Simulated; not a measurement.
**YSi2 (0 0 1) on Si0.75Ge0.25, ordered (1 1 1) (film strained to the substrate, faces as cut)**

A periodic stack without vacuum, YSi2 (0 0 1) on Si0.75Ge0.25, ordered (1 1 1) (film strained to the substrate, faces as cut): substrate slab Ge5Si15, film Y4Si12, surface cells [[1, 0], [0, 1]] and [[0, -1], [2, 2]], film strained by -4.8 and -4.8 %, faces Si/GeSi and Si/Si as cut (like faces can put a slab off its formula).

The start was prepared with a machine-learned potential, and the result is one local minimum, with the in-plane cell held and forces under 0.04 eV/Å; the film can end far from its bulk form.

Level of theory: PBE (plane waves to 420 eV, PAW). Scalar-relativistic, without spin–orbit coupling; the runs are not spin-polarised; PBE gaps are too small against experiment. Its k-point mesh 9×5×1, Fermi–Dirac width 0.05 eV.

* **interface area**: 26.5 Å²
* **period**: 28.13 Å
* **gaps between the outermost planes at the two interfaces**: 2.39 and 2.37 Å
* **Si–Si contacts across the interfaces within 1.22 times the sum of covalent radii**: 3, mean 2.39 Å
* **Ge–Si contacts across the interfaces within 1.22 times the sum of covalent radii**: 1, mean 2.46 Å
* **estimate of the barrier**: withheld, since the two interfaces are unlike

```
CELL_PARAMETERS angstrom
      3.91206    -0.00011     0.02303
     -3.91220     6.77600     0.04690
      3.74288    -2.54871    28.12916
ATOMIC_POSITIONS crystal
  Ge 0.05641 0.08901 0.08971
  Ge 0.31527 0.46107 0.20327
  Ge 0.57281 0.83259 0.31700
  Ge 0.83060 0.20400 0.43060
  Ge 0.08873 0.57567 0.54400
  Si 0.05867 0.59138 0.08998
  Si 0.73807 0.74248 0.06167
  Si 0.74769 0.25255 0.06193
  Si 0.31552 0.96159 0.20363
  Si 0.99589 0.11408 0.17573
  Si 0.00600 0.62307 0.17453
  Si 0.57295 0.33256 0.31698
  Si 0.25412 0.48597 0.28923
  Si 0.26279 0.99362 0.28807
  Si 0.83017 0.70326 0.43034
  Si 0.51159 0.85721 0.40288
  Si 0.52025 0.36448 0.40146
  Si 0.08707 0.07311 0.54338
  Si 0.76910 0.22837 0.51659
  Si 0.77747 0.73505 0.51469
  Y  0.29233 0.47239 0.73491
  Y  0.29233 0.97251 0.73508
  Si 0.02889 0.60453 0.63131
  Si 0.02966 0.10281 0.62898
  Si 0.67780 0.78231 0.66032
  Si 0.67474 0.27806 0.65946
  Y  0.20085 0.51840 0.87262
  Y  0.20090 0.01825 0.87253
  Si 0.91294 0.66184 0.80388
  Si 0.91319 0.16208 0.80389
  Si 0.57969 0.82848 0.80376
  Si 0.57998 0.32860 0.80366
  Si 0.79738 0.71864 0.97725
  Si 0.79923 0.22083 0.97749
  Si 0.48473 0.87701 0.94817
  Si 0.48429 0.37570 0.94752
```
